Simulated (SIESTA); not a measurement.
A self-consistent single point of Ca (Fm-3m, 1 atom in the cell) with SIESTA.

Method of the run: GGA PBEsol, numerical atomic orbitals TZP, PseudoDojo PBEsol standard norm-conserving potentials (rewritten from UPF to PSML) run with SIESTA.

```xyz
1
Lattice="0.0000 2.8528 2.8528 2.8528 0.0000 2.8528 2.8528 2.8528 0.0000" Properties=species:S:1:pos:R:3 pbc="T T T"
Ca     0.0000     0.0000     0.0000
```

Reference input (self-consistent single point, DFT, GGA PBE, numerical atomic orbitals TZP, PseudoDojo PBE standard norm-conserving potentials (rewritten from UPF to PSML)): XC.functional = GGA; XC.authors = PBE; potentials = PseudoDojo PBE standard; PAO.BasisSize = TZP; PAO.EnergyShift = 0.005 Ry; MeshCutoff = 400 Ry; kgrid.MonkhorstPack = 10 10 10; OccupationFunction = MP; OccupationMPOrder = 0; ElectronicTemperature = 272 meV; MaxSCFIterations = 150; SCF.Mixer.Method = Pulay. This run's input differs from it in these lines:

```diff
@@ -1,2 +1,2 @@
-# files in the folder: Ca.psml (PseudoDojo PBE standard)
+# files in the folder: Ca.psml (PseudoDojo PBEsol standard)
 SystemName  Ca
@@ -21,3 +21,3 @@
 XC.functional                GGA
-XC.authors                   PBE
+XC.authors                   PBEsol
 PAO.BasisSize                TZP
```

Output (repeated stretches shortened):

```
        iscf     Eharris(eV)        E_KS(eV)     FreeEng(eV)     dDmax    Ef(eV) dHmax(eV)
   scf:    1    -1048.280662    -1050.503006    -1050.527587  1.008096 -3.313276  1.864256
   scf:    2    -1050.531965    -1050.517698    -1050.542410  0.043858 -3.329026  1.401171
   scf:    3    -1050.550262    -1050.535728    -1050.560825  0.115842 -3.375669  0.015306
   scf:    4    -1050.535648    -1050.535690    -1050.560806  0.003525 -3.379380  0.046567
   scf:    5    -1050.535750    -1050.535722    -1050.560827  0.003457 -3.378165  0.003912
   scf:    6    -1050.535724    -1050.535723    -1050.560827  0.000294 -3.378068  0.000491
mix: Pulay -- inversion failed, > SVD [rank/size] 2 / 5
   scf:    7    -1050.535723    -1050.535723    -1050.560827  0.000040 -3.378054  0.000005
SCF Convergence by DM+H criterion
max |DM_out - DM_in|         :     0.0000396811
max |H_out - H_in|      (eV) :     0.0000048455
SCF cycle converged after 7 iterations

Using DM_out to compute the final energy and forces

siesta: E_KS(eV) =            -1050.5357

siesta: E_KS - E_eggbox =     -1050.5357

siesta: Atomic forces (eV/Ang):
     1    0.000000    0.000000    0.000000
   Tot    0.000000    0.000000    0.000000
   Max    0.000000
   Res    0.000000    sqrt( Sum f_i^2 / 3N )
   Max    0.000000    constrained

Stress tensor Voigt[x,y,z,yz,xz,xy] (kbar):      -11.92      -11.92      -11.92       -0.02       -0.02       -0.02
(Free)E + p*V (eV/cell)    -1050.2154
Target enthalpy (eV/cell)    -1050.5608

siesta: Program's energy decomposition (eV):
siesta: FreeEng =     -1050.560827

siesta: Stress tensor (static) (eV/Ang**3):
   [... lines left out ...]
siesta: Cell volume =         46.435916 Ang**3
siesta:          11.91945119         11.91945119  kBar
   [... lines left out ...]

mulliken: Atomic and Orbital Populations:

Species: Ca
Atom  Qatom  Qorb
               3s      4s      4s      4s      3py     3pz     3px     4py
               4pz     4px
   1 10.000   1.999   0.975  -0.767   0.883   2.013   2.013   2.013   0.290
              0.290   0.290

mulliken: Qtot =       10.000

Mulliken Atomic Populations:
Atom #   charge [q] valence [e]  Species
     1    -0.000000   10.000000  Ca
 Total    -0.000000
```

The run converged in 7 iterations. Against the reference run the pressure goes from 1.75 to 1.19 GPa.

The starting cell comes from a database of computed structures (which also holds hypothetical and non-ambient phases and stackings), without a prior relaxation at this level. Its lattice was rescaled by a random factor within 2.5 % of one. The basis generated here has only s and p orbitals on Ca. The missing 3d orbitals matter for the metal's bonding, so both absolute pressures are too high: this cell is larger than the equilibrium cell of fcc Ca and should be under tension (negative pressure). Only the change between the two functionals is meaningful.
